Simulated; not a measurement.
A periodic model of amorphous B₂₆Li₆O₄₂:

```yaml
crystal:
  lattice:
    - [9.38263, -0.10325, 0.07482]
    - [-0.10325, 9.21817, -0.13856]
    - [0.07482, -0.13856, 10.16168]
  atoms:
    - { symbol: B, position: [0.70283, 0.96204, 0.63612] }
    - { symbol: B, position: [0.62681, 0.94370, 0.17069] }
    - { symbol: B, position: [0.47582, 0.38475, 0.59967] }
    - { symbol: B, position: [0.16970, 0.12232, 0.65584] }
    - { symbol: B, position: [0.98813, 0.79617, 0.37929] }
    - { symbol: B, position: [0.67456, 0.25609, 0.07200] }
    - { symbol: B, position: [0.28989, 0.10295, 0.86216] }
    - { symbol: B, position: [0.34765, 0.87824, 0.37001] }
    - { symbol: B, position: [0.91304, 0.56212, 0.25302] }
    - { symbol: B, position: [0.25937, 0.11030, 0.27827] }
    - { symbol: B, position: [0.67644, 0.22204, 0.67296] }
    - { symbol: B, position: [0.77312, 0.71905, 0.09142] }
    - { symbol: B, position: [0.55185, 0.79818, 0.49035] }
    - { symbol: B, position: [0.09717, 0.72896, 0.58698] }
    - { symbol: B, position: [0.85402, 0.02704, 0.28978] }
    - { symbol: B, position: [0.88596, 0.16617, 0.97630] }
    - { symbol: B, position: [0.81055, 0.56843, 0.90327] }
    - { symbol: B, position: [0.88720, 0.27989, 0.20400] }
    - { symbol: B, position: [0.28616, 0.29271, 0.47013] }
    - { symbol: B, position: [0.02392, 0.55981, 0.74981] }
    - { symbol: B, position: [0.37968, 0.03336, 0.07325] }
    - { symbol: B, position: [0.36105, 0.51041, 0.11842] }
    - { symbol: B, position: [0.90622, 0.11293, 0.73357] }
    - { symbol: B, position: [0.55800, 0.45543, 0.98382] }
    - { symbol: B, position: [0.45222, 0.65107, 0.31389] }
    - { symbol: B, position: [0.24120, 0.51303, 0.60771] }
    - { symbol: Li, position: [0.29870, 0.42702, 0.83751] }
    - { symbol: Li, position: [0.16898, 0.28190, 0.05040] }
    - { symbol: Li, position: [0.55665, 0.36241, 0.31003] }
    - { symbol: Li, position: [0.92149, 0.85319, 0.81910] }
    - { symbol: Li, position: [0.41253, 0.04898, 0.60710] }
    - { symbol: Li, position: [0.15069, 0.44020, 0.30960] }
    - { symbol: O, position: [0.92022, 0.15843, 0.28856] }
    - { symbol: O, position: [0.73100, 0.30013, 0.18944] }
    - { symbol: O, position: [0.26773, 0.18019, 0.56832] }
    - { symbol: O, position: [0.00629, 0.69682, 0.69559] }
    - { symbol: O, position: [0.35060, 0.75370, 0.29303] }
    - { symbol: O, position: [0.55278, 0.67212, 0.41283] }
    - { symbol: O, position: [0.44409, 0.89727, 0.47313] }
    - { symbol: O, position: [0.14142, 0.48238, 0.72360] }
    - { symbol: O, position: [0.73680, 0.15817, 0.98642] }
    - { symbol: O, position: [0.83040, 0.96883, 0.69544] }
    - { symbol: O, position: [0.43592, 0.53523, 0.99625] }
    - { symbol: O, position: [0.25644, 0.98545, 0.34908] }
    - { symbol: O, position: [0.49442, 0.99830, 0.15001] }
    - { symbol: O, position: [0.59388, 0.34321, 0.66788] }
    - { symbol: O, position: [0.99842, 0.65360, 0.33059] }
    - { symbol: O, position: [0.04446, 0.82723, 0.50039] }
    - { symbol: O, position: [0.38468, 0.48093, 0.66157] }
    - { symbol: O, position: [0.26717, 0.24114, 0.89131] }
    - { symbol: O, position: [0.37303, 0.01190, 0.94118] }
    - { symbol: O, position: [0.44868, 0.32743, 0.47455] }
    - { symbol: O, position: [0.25553, 0.24422, 0.33401] }
    - { symbol: O, position: [0.68182, 0.50051, 0.92289] }
    - { symbol: O, position: [0.91405, 0.50711, 0.82736] }
    - { symbol: O, position: [0.92325, 0.89891, 0.30897] }
    - { symbol: O, position: [0.65714, 0.82975, 0.57841] }
    - { symbol: O, position: [0.22471, 0.66624, 0.57056] }
    - { symbol: O, position: [0.70736, 0.01460, 0.26446] }
    - { symbol: O, position: [0.83899, 0.70390, 0.96601] }
    - { symbol: O, position: [0.80195, 0.61964, 0.18381] }
    - { symbol: O, position: [0.02850, 0.13502, 0.64856] }
    - { symbol: O, position: [0.94567, 0.41882, 0.25835] }
    - { symbol: O, position: [0.95083, 0.09476, 0.87313] }
    - { symbol: O, position: [0.67081, 0.82074, 0.10431] }
    - { symbol: O, position: [0.80901, 0.23181, 0.71891] }
    - { symbol: O, position: [0.24193, 0.03237, 0.74520] }
    - { symbol: O, position: [0.45696, 0.53169, 0.23210] }
    - { symbol: O, position: [0.20816, 0.42268, 0.49397] }
    - { symbol: O, position: [0.22893, 0.46811, 0.13085] }
    - { symbol: O, position: [0.26717, 0.09914, 0.14105] }
    - { symbol: O, position: [0.95798, 0.24502, 0.07262] }
    - { symbol: O, position: [0.54888, 0.31993, 0.03799] }
    - { symbol: O, position: [0.61679, 0.08421, 0.63119] }
```

Methods: PBE, scalar-relativistic without spin-orbit coupling; r2SCAN, scalar-relativistic without spin-orbit coupling; HSE06, scalar-relativistic without spin-orbit coupling. Neutral PBE cell, which sets geometry, pressure and energy: sampling: a 2×2×2 Γ-centred mesh; Fermi-Dirac width 0.02 eV; no spin polarisation. Exact exchange is cut at the faces of this 9 Å cell, which leaves hybrid gaps a finite-size error.

It comes from a melt-quench run on a machine-learned potential (CHGNet), relaxed afterwards by DFT. O atoms were pushed apart under 1.9 Å during the dynamics, to hinder bonds among them. The hot cell started wider than the set density and was brought back towards it in steps. It is the lowest in DFT energy of 2 quenches. It is a model cell: composition and starting density were chosen by hand, and all elements were melted together. No dispersion term was used. Its density started from a set value of 1.90 and ended at 1.88 g/cm³. The simulated quench (nominally 210 K/ps over its main leg) is rapid and tends to freeze in more defects than a deposited or slowly cooled glass has. One small periodic cell is one sample of the glass; other quenches scatter about these values. Volume and shape were free in the relaxation.

Question: Give the pressure, the energy against reference phases and the spacing of the highest filled and lowest empty levels.

Answer: 
The pressure on a 2×2×2 Γ-centred mesh is 0.2 kbar, the largest force and stress component on that mesh (the relaxation ran on the zone centre alone) is 0.03 eV/Å and 0.1 GPa and the energy relative to B2O3 (P3_121) + Li2O (Fm-3m) (lowest mix at this level among the phases computed, not always the ambient ones) is -3.4 kJ/mol-atom. The level gap on a 2×2×2 Γ-centred mesh (PBE) comes out as 4.56 eV and the level gap at the zone centre (PBE) is 4.57 eV. The level gap at the zone centre (r2SCAN) is 5.10 eV and the level gap at the zone centre (HSE06) comes out as 6.22 eV. The distance between the nearest levels spread over more than a fifth of the atoms or a third of the atoms of their main element (six at least) (PBE, zone centre) comes out as 5.69 eV.

Question: At PBE and the zone centre, how localised are the states just below and above the Fermi level (participation number: the atoms over which a state spreads)?

Answer: The highest filled state is spread over 1.9 atoms' worth, largest on O50, with weights by element (charge in smoothed Voronoi cells) O 0.92, B 0.05, Li 0.03. The lowest empty state is spread over 49.4 atoms' worth, largest on B12, with weights by element (charge in smoothed Voronoi cells) O 0.60, B 0.31, Li 0.09.

At PBE the levels at the filled edge of the gap are localised (band-tail or defect states), and the nearest spread-out levels lie 5.7 eV apart at the zone centre.

Neighbours within B-B 1.97 Å, B-Li 2.35 Å, B-O 1.72 Å, Li-Li 2.86 Å, Li-O 2.58 Å, O-O 1.58 Å count as bonded. Two cations that share two anions don't count as bonded, nor two that share one unless they lie closer than B-B 1.80 Å, B-Li 2.29 Å, Li-Li 2.78 Å.
